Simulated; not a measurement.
System: MgS (F-43m, No. 216; start mp-13032; metastable phase). Method: PBE0 form with 50 % exact exchange (PAW).

Run with plane-wave cutoff 460 eV, 8×8×8 k mesh, Fermi–Dirac smearing 0.01 eV, scalar-relativistic PAW data made under PBE.

Cell (relaxed with PBEsol):

```
MgS
1.0
    0.00000     2.82589     2.82589
    2.82589     0.00000     2.82589
    2.82589     2.82589     0.00000
Mg S
1 1
Direct
  0.00000   0.00000   0.00000
  0.25000   0.25000   0.25000
```

### Question
What does this level give for the band gap?

### Answer

* **band gap**: 7.05 eV (on the SCF k mesh) (direct)

Note: cell and atoms aren't relaxed at this level (pressure -0.7 GPa).

The computed numbers hold no vibrational or temperature effects.

It cost about 110 core-seconds (a rough figure) of CPU time.

A start named mp-… is a Materials Project structure, which can be a computed phase never made.

The program is an electronic-structure code.
